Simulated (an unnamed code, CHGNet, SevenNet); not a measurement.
## MoPt2 (Immm, No. 71): properties by level of theory

```csv
level (code),equilibrium volume per atom (Å³/atom),enthalpy of formation (eV/atom)
CHGNet 0.3.0,15.52,-0.314
SevenNet-l3i5,15.47,-0.392
LDA (unnamed code),14.61,-0.415
PBE (unnamed code),15.39,-0.374
r²SCAN (unnamed code),15.11,-0.388
r²SCAN-D4 (unnamed code),15.00,-0.395
```

Caveats: the relaxation could not lower the start's symmetry, so the cell can be a saddle point above a distorted one (CHGNet 0.3.0, SevenNet-l3i5, LDA, PBE, r²SCAN, r²SCAN-D4). The unnamed code's density-functional and Hartree–Fock values are scalar-relativistic unless marked +SOC, with PAW data made under PBE.

The crystal itself was run without spin with LDA, PBE, r²SCAN, r²SCAN-D4; a magnetic state was not tried in these runs.

The computed numbers hold no vibrational or temperature effects.

The unnamed code is a quantum-chemistry and plane-wave program.
